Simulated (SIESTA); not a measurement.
Worked example: self-consistent single point of a (110) slab of Nb (cut from a parent of space group no. 229; 4 atoms in the cell) in SIESTA

Computed with GGA PBE, numerical atomic orbitals DZP, PseudoDojo PBE standard norm-conserving potentials (rewritten from UPF to PSML) (SIESTA 5.4.2).

The input file:

```
# files in the folder: Nb.psml (PseudoDojo PBE standard)
SystemName  Nb
SystemLabel nb

NumberOfAtoms                4
NumberOfSpecies              1
%block ChemicalSpeciesLabel
  1 41 Nb
%endblock ChemicalSpeciesLabel
LatticeConstant              2.872173 Ang
%block LatticeVectors
     1.000000000    0.000000000    0.000000000
    -1.333333333    0.942809155    0.000000000
     0.000000000    0.000000000    7.323828683
%endblock LatticeVectors
AtomicCoordinatesFormat      ScaledCartesian
%block AtomicCoordinatesAndAtomicSpecies
     0.000000000    0.000000000    2.437179766  1
     0.333333333    0.471404578    3.253669483  1
    -0.333333333    0.942809155    4.070159200  1
     0.333333333    0.471404578    4.886648917  1
%endblock AtomicCoordinatesAndAtomicSpecies

XC.functional                GGA
XC.authors                   PBE
PAO.BasisSize                DZP
PAO.EnergyShift              0.005 Ry
MeshCutoff                   300 Ry
%block kgrid.MonkhorstPack
    9   0   0  0.0
    0   9   0  0.0
    0   0   1  0.0
%endblock kgrid.MonkhorstPack
OccupationFunction           FD
ElectronicTemperature        100.0 meV

MaxSCFIterations             150
SCF.Mixer.Method             Broyden
SCF.Mixer.Weight             0.2
SCF.Mixer.History            6
SCF.DM.Tolerance             1.0E-04
Diag.ParallelOverK           true
WriteForces                  true
```

Output (repeated stretches shortened):

```
reinit: Reading from file input.fdf

reinit: System Name: Nb
reinit: System Label: nb

coor:   Atomic-coordinates input format  =     Cartesian coordinates
coor:                                          (in units of alat)

siesta: Atomic coordinates (Bohr) and species
siesta:      0.00000   0.00000  13.22809  1        1
siesta:      1.80921   2.55861  17.65968  1        2
siesta:     -1.80921   5.11721  22.09128  1        3
siesta:      1.80921   2.55861  26.52288  1        4

siesta: System type = slab

initatomlists: Number of atoms, orbitals, and projectors:      4    76    72

siesta: ******************** Simulation parameters ****************************
redata: Spin configuration                          = none
redata: Time-Reversal Symmetry                      = T
redata: Number of Atomic Species                    =        1
redata: Mesh Cutoff                                 =   300.0000 Ry
redata: Net charge of the system                    =     0.0000 |e|
redata: Min. number of SCF Iter                     =        0
redata: Max. number of SCF Iter                     =      150
redata: SCF convergence failure will abort job
redata: SCF mix quantity                            = Hamiltonian
redata: Mix DM or H after convergence               =   F
redata: Recompute H after scf cycle                 =   F
redata: Mix DM in first SCF step                    =   T
redata: No kicks to SCF
redata: DM Mixing Weight for Kicks                  =     0.5000
redata: Require Harris convergence for SCF          =   F
redata: Harris energy tolerance for SCF             =     0.000100 eV
redata: Require DM convergence for SCF              =   T
redata: DM tolerance for SCF                        =     0.000100
redata: Require EDM convergence for SCF             =   F
redata: EDM tolerance for SCF                       =     0.001000 eV
redata: Require H convergence for SCF               =   T
redata: Hamiltonian tolerance for SCF               =     0.001000 eV
redata: Require (free) Energy convergence for SCF   =   F
redata: (free) Energy tolerance for SCF             =     0.000100 eV
redata: Using DFT-D3 dispersion                     =   F
redata: Using Saved Data (generic)                  =   F
redata: Method of Calculation                       = Diagonalization
redata: Electronic Temperature                      =  1160.4518 K
redata: Number of TDED substeps                     =        3
redata: Dynamics option                             = Single-point calculation
redata: Save all siesta data in one NC              =   F
redata: ***********************************************************************

%block SCF.Mixers
  Broyden
%endblock SCF.Mixers

%block SCF.Mixer.Broyden
  # Mixing method
  method broyden

  # Mixing options
  weight 0.2000
  weight.linear 0.2000
  weight.prime 0.2000
  history 6
%endblock SCF.Mixer.Broyden

DM_history_depth set to one: no extrapolation allowed by default for geometry relaxation
Size of DM history Fstack: 1
Total number of electrons:    52.000000
Total ionic charge:    52.000000

* ProcessorY, Blocksize:    1  64

* Orbital distribution balance (max,min):    76    76

 Kpoints in:           45 . Kpoints trimmed:           41

siesta: k-grid: Number of k-points = 41
siesta: k-points from Monkhorst-Pack grid
siesta: k-cutoff (effective) =    10.518 Ang
siesta: k-point supercell and displacements
siesta: k-grid:     9     0     0      0.000
siesta: k-grid:     0     9     0      0.000
siesta: k-grid:     0     0     1      0.000

diag: Algorithm                                     = D&C
diag: Parallel over k                               =   F
diag: Use parallel 2D distribution                  =   F
diag: Parallel block-size                           = 64
diag: Parallel distribution                         =     1 x     1
diag: Used triangular part                          = Lower
diag: Absolute tolerance                            =  0.100E-15
diag: Orthogonalization factor                      =  0.100E-05
diag: Memory factor                                 =  1.0000

superc: Internal auxiliary supercell:    13 x     9 x     1  =     117
superc: Number of atoms, orbitals, and projectors:    468   8892   8424

                        Single-point calculation

superc: Internal auxiliary supercell:    13 x     9 x     1  =     117
superc: Number of atoms, orbitals, and projectors:    468   8892   8424

outcell: Unit cell vectors (Ang):
        2.872173    0.000000    0.000000
       -3.829564    2.707911    0.000000
        0.000000    0.000000   21.035303

outcell: Cell vector modules (Ang)   :    2.872173    4.690239   21.035303
outcell: Cell angles (23,13,12) (deg):     90.0000     90.0000    144.7356
outcell: Cell volume (Ang**3)        :    163.6039
new_DM -- step:     1
Initializing Density Matrix...

Attempting to read DM from file... Failed...
DM filled with atomic data:

InitMesh: MESH = 30 x 40 x 270 = 324000
InitMesh: Mesh cutoff (required, used) =   300.000   301.525 Ry

stepf: Fermi-Dirac step function

        iscf     Eharris(eV)        E_KS(eV)     FreeEng(eV)     dDmax    Ef(eV) dHmax(eV)
   scf:    1    -6721.324531    -6763.349552    -6763.513096  0.665046 -3.851783 17.062580
   scf:    2    -5868.225687    -6502.105893    -6502.255058  0.996011 -2.477116108.586911
   scf:    3    -6805.044091    -6773.726370    -6773.923819  0.603166 -3.968713  8.557651
   scf:    4    -6772.991252    -6773.639078    -6773.838330  0.227959 -4.518404  8.594889
   scf:    5    -6775.499883    -6775.385122    -6775.569129  0.074742 -4.696424  0.746510
   scf:    6    -6775.372357    -6775.400148    -6775.584320  0.019215 -4.553964  0.843022
   [... 18 lines left out ...]
   scf:   25    -6775.416803    -6775.416811    -6775.600587  0.000053 -4.540693  0.004140
   scf:   26    -6775.416826    -6775.416819    -6775.600587  0.000043 -4.540767  0.003131
   scf:   27    -6775.416807    -6775.416814    -6775.600587  0.000050 -4.540735  0.004522
   scf:   28    -6775.416816    -6775.416815    -6775.600587  0.000035 -4.540754  0.002587
   scf:   29    -6775.416815    -6775.416815    -6775.600587  0.000025 -4.540764  0.000823

SCF Convergence by DM+H criterion
max |DM_out - DM_in|         :     0.0000251634
max |H_out - H_in|      (eV) :     0.0008234384
SCF cycle converged after 29 iterations

Using DM_out to compute the final energy and forces

siesta: E_KS(eV) =            -6775.4168

siesta: E_KS - E_eggbox =     -6775.4168

siesta: Atomic forces (eV/Ang):
     1    0.000000    0.000000    0.364194
     2    0.000000    0.000000   -0.331249
     3   -0.000000   -0.000000    0.331325
     4    0.000000   -0.000000   -0.364269
   Tot   -0.000000   -0.000000    0.000000
   Max    0.364269
   Res    0.201004    sqrt( Sum f_i^2 / 3N )
   Max    0.364269    constrained

Stress tensor Voigt[x,y,z,yz,xz,xy] (kbar):       44.12       41.00       17.49        0.00       -0.00       -4.22
(Free)E + p*V (eV/cell)    -6779.0933
Target enthalpy (eV/cell)    -6775.6006

siesta: Program's energy decomposition (eV):
siesta: Ebs     =     -1441.627297
siesta: Eions   =     11433.740257
siesta: Ena     =      3173.274008
siesta: Ekin    =      1964.727792
siesta: Enl     =       836.343641
siesta: Eso     =         0.000000
siesta: Edftu   =         0.000000
siesta: DEna    =        96.369751
siesta: DUscf   =         3.576860
siesta: DUext   =         0.000000
siesta: Ex      =     -1317.579789
siesta: Ec      =       -98.388821
siesta: Exc     =     -1415.968610
siesta: Eharris =     -6775.416815
siesta: Etot    =     -6775.416815
siesta: FreeEng =     -6775.600587

siesta: Atomic forces (eV/Ang):
siesta:      1    0.000000    0.000000    0.364194
siesta:      2    0.000000    0.000000   -0.331249
siesta:      3   -0.000000   -0.000000    0.331325
siesta:      4    0.000000   -0.000000   -0.364269
siesta: ----------------------------------------
siesta:    Tot   -0.000000   -0.000000    0.000000

siesta: Stress tensor (static) (eV/Ang**3):
siesta:     0.027537   -0.002635    0.000000
siesta:    -0.002635    0.025591    0.000000
siesta:    -0.000000    0.000000    0.010918

siesta: Cell volume =        163.603938 Ang**3

siesta: Pressure (static):
siesta:                Solid            Molecule  Units
siesta:          -0.00023252         -0.00019289  Ry/Bohr**3
siesta:          -0.02134868         -0.01771067  eV/Ang**3
siesta:         -34.20435730        -28.37562411  kBar

siesta: Electric dipole (a.u.)  =   -0.000000   -0.000000   -0.000104
siesta: Electric dipole (Debye) =   -0.000000   -0.000000   -0.000266
```

The run converged in 29 iterations.

The starting cell has typed, rounded lattice constants, without a prior relaxation at this level. The slab is cut from that crystal, and its faces are unrelaxed. Its lattice was rescaled by up to half a per cent. Spin polarisation is off. Values carry the incompleteness of an atom-centred basis.

Cost on one core of a shared machine: roughly 3 min.
